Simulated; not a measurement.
This input is the reference run, AlAs in the zinc blende structure (space group F-43m, No. 216), computed with plane-wave PAW DFT at the PBEsol level (420 eV), scalar-relativistic without spin-orbit coupling:

Input:
```yaml
crystal:
  lattice:
    - [0, 2.8373505457, 2.8373505457]
    - [2.8373505457, 0, 2.8373505457]
    - [2.8373505457, 2.8373505457, 0]
  atoms:
    - { symbol: As, position: [0.25, 0.25, 0.25] }
    - { symbol: Al, position: [0, 0, 0] }
basis: { ecutwfc: 420, ecutrho_ratio: 4, xc_grid: 2, fft_grid_basis: typed }
kpoints: { mp_grid: { grid: [10, 10, 10] } }
hamiltonian:
  xc: pbesol
  dispersion: none
  pseudopotentials: { kind: paw }
scf: { occupations: { method: fermi_dirac, width: 0.05 }, convergence: { dr2_threshold: 0.0000000002 } }
output: { forces: true, stress: true }
```

Q: Write the input for this change: tensile biaxial strain of 0.38 % in the plane normal to [001], as in epitaxy on a mismatched substrate; the out-of-plane cell vector and the atoms relax.

A: 
Input:
```yaml
crystal:
  lattice:
    - [4.0278675775, 0, 0]
    - [0, 4.0278675775, 0]
    - [2.0139337888, -2.0139337888, 2.8319595797]
  atoms:
    - { symbol: As, position: [0.75, 0.75, 0.5] }
    - { symbol: Al, position: [0, 0, 0] }
basis: { ecutwfc: 420, ecutrho_ratio: 4, xc_grid: 2, fft_grid_basis: typed }
kpoints: { mp_grid: { grid: [10, 10, 10] } }
hamiltonian:
  xc: pbesol
  dispersion: none
  pseudopotentials: { kind: paw }
scf: { occupations: { method: fermi_dirac, width: 0.05 } }
relax: { f_tol: 0.005, max_steps: 50, cell: { stress_tol: 0.01, fix: [a, b, gamma] } }
output: { forces: true, stress: true }
checkpoint: { write: state.ck, write_every: 1000 }
```
This is the input that was run; other choices of cell and start would serve too.

No phonon test of stability was made.
